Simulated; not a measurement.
Consider V in the bcc (W type) structure (space group Im-3m, No. 229; a = 2.9590 Å).

Level of theory: PBEsol, scalar-relativistic without spin-orbit coupling, earlier PAW set.

One change was made to it. Results:

The shortest interatomic distance shrinks by 0.1491 Å to 2.413 Å; the density increases by 2.04 g/cm³ to 8.57 g/cm³.

Question: Name the change that was made.
(A) V → Ni
(B) V → Fe
(C) V → Be
(D) V → Cr

Answer: B, V → Fe. For comparison, the shortest interatomic distance in the other runs: V → Ni gives 2.387 Å; V → Be gives 2.158 Å; V → Cr gives 2.437 Å.

The magnetic state is the one reached from the starting moments; the real material's order can differ, and small cells can't hold many antiferromagnetic ones. Stability against distortions was not tested. For Ni and Be in this form, whether it has been made was not checked. Seeded moments were not kept for the base and V → Cr; Ni kept a small moment of about 0.52 μB per atom. Spin-polarised in the final run: Fe and Ni; the other runs are not. Real Cr is antiferromagnetic at low temperature and ambient pressure, an order that this cell doesn't hold. This is not the structure that Ni has at room temperature and ambient pressure. This is not the structure that Be has at room temperature and ambient pressure.
